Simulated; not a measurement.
CsCl-type CsCl: Voigt–Reuss–Hill shear modulus by level of theory

No measured value is used here.

```
level (code)     value (GPa)  cell (Å³/atom)
---------------  -----------  --------------
PBE             7.4           37.19
r²SCAN         10.7           35.48
PBE0              ?           36.23
```

Q: Complete the blanks.

A: 
- PBE0, value (GPa): 8.6

Each level is taken at its own relaxed cell. Cutoffs differ between the levels. The program's density-functional and Hartree–Fock values are scalar-relativistic unless marked +SOC, with PAW data made under PBE.
